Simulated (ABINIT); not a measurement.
A self-consistent single point of Li3Rh (P1, 4 atoms in the cell) with ABINIT.

Method: PBEsol, norm-conserving pseudopotentials (PseudoDojo nc-sr-04 PBEsol standard) (plane waves; ABINIT).

The change in words: atoms moved at random. Reference geometry:
```xyz
4
Lattice="0.0000 2.9814 2.9814 2.9814 0.0000 2.9814 2.9814 2.9814 0.0000" Properties=species:S:1:pos:R:3 pbc="T T T"
Li     1.4907     1.4907     1.4907
Li     4.4721     4.4721     4.4721
Li     2.9814     2.9814     2.9814
Rh     0.0000     0.0000     0.0000
```

Reference input (self-consistent single point, DFT, PBEsol, plane waves, norm-conserving pseudopotentials (PseudoDojo nc-sr-04 PBEsol standard)): pseudos = [Li.upf, Rh.upf]; ecut = 44 Ha; occopt = 3; tsmear = 0.00367493 Ha; ngkpt = 5 5 5; nshiftk = 1; shiftk = 0 0 0; potentials = PseudoDojo nc-sr-04 PBEsol standard; nband = 18; kptopt = 1; nstep = 60; tolvrs = 1e-12. This run's input differs from it in these lines:

```diff
@@ -5,5 +5,5 @@
 rprim
-        -0.0000000000    0.7071067812    0.7071067812
-         0.7071067812   -0.0000000000    0.7071067812
-         0.7071067812    0.7071067812   -0.0000000000
+         0.0000000000    0.7071067812    0.7071067812
+         0.7071067812    0.0000000000    0.7071067812
+         0.7071067812    0.7071067812    0.0000000000
 natom 4
@@ -13,6 +13,6 @@
 xred
-         0.2500000000    0.2500000000    0.2500000000
-         0.7500000000    0.7500000000    0.7500000000
-         0.5000000000    0.5000000000    0.5000000000
-         0.0000000000    0.0000000000    0.0000000000
+         0.2677810000    0.2288540000    0.2452670000
+         0.7208580000    0.7620220000    0.7601130000
+         0.5051830000    0.5072130000    0.5018740000
+         0.0061770000    0.0019110000    0.9927470000
 ecut 44
```

The program printed (abridged):

```
--- !BeginCycle
solver: {iscf: 7, nstep: 60, nline: 4, wfoptalg: 0, }
tolerances: {tolvrs: 1.00E-12, }
...

     iter   Etot(hartree)      deltaE(h)  residm     vres2
 ETOT  1  -138.43882284063    -1.384E+02 1.998E-01 7.346E+02
 ETOT  2  -138.02264415187     4.162E-01 2.091E-02 4.643E+03
 ETOT  3  -138.64890944832    -6.263E-01 3.593E-03 1.991E+02
 ETOT  4  -138.66356474698    -1.466E-02 2.077E-03 8.746E+01
 ETOT  5  -138.67445810427    -1.089E-02 5.013E-04 3.988E+00
   [... 5 lines left out ...]
 ETOT 11  -138.67498295839    -1.114E-10 8.766E-05 6.536E-10
 ETOT 12  -138.67498295839    -1.961E-12 2.231E-04 8.303E-10
 ETOT 13  -138.67498295839     2.558E-13 8.443E-05 2.068E-11
 ETOT 14  -138.67498295839    -2.842E-14 1.860E-04 5.333E-13
 At SCF step   14       vres2   =  5.33E-13 < tolvrs=  1.00E-12 =>converged.

 Cartesian components of stress tensor (hartree/bohr^3)
  sigma(1 1)=  7.56120952E-06  sigma(3 2)=  5.06460739E-06
  sigma(2 2)=  8.06765959E-06  sigma(3 1)= -4.08723274E-06
  sigma(3 3)=  1.28610581E-05  sigma(2 1)= -1.07760915E-06

 ----iterations are completed or convergence reached----

 reduced coordinates (array xred) for    4 atoms
       0.267781000000      0.228854000000      0.245267000000
       0.720858000000      0.762022000000      0.760113000000
       0.505183000000      0.507213000000      0.501874000000
       0.006177000000      0.001911000000      0.992747000000
 cartesian forces (eV/Angstrom) at end:
    1      0.30438205933999    -0.15422003854210     0.09233768514236
   [... lines left out ...]
 Fermi (or HOMO) energy (hartree) =   0.16734   Average Vxc (hartree)=  -0.36096
 Fermi (or HOMO) energy (eV) =   4.55362   Average Vxc (eV)=  -9.82210
   [... lines left out ...]
total_energy        : -1.38674982958394E+02
total_energy_eV     : -3.77353819305981E+03
band_energy         : -2.15323486404167E+01
...

-Cartesian components of stress tensor (GPa)         [Pressure= -2.7940E-01 GPa]
- sigma(1 1)=  2.22458427E-01  sigma(3 2)=  1.49005869E-01
- sigma(2 2)=  2.37358700E-01  sigma(3 1)= -1.20250519E-01
- sigma(3 3)=  3.78385330E-01  sigma(2 1)= -3.17043506E-02

 Calculation completed.
```

The run converged in 14 iterations. Against the reference run the free energy goes up by 11.5 meV/atom, the pressure goes from -0.48 to -0.28 GPa, the largest force goes from 0.000 to 0.465 eV/Å and the gap on the mesh goes from 0.626 to 0.548 eV.

The starting cell comes from a database of computed structures (which also holds hypothetical and non-ambient phases and stackings), without a prior relaxation at this level. For this run, on top of that: atoms moved at random.

Cost on one core of a shared machine: roughly 2 min.
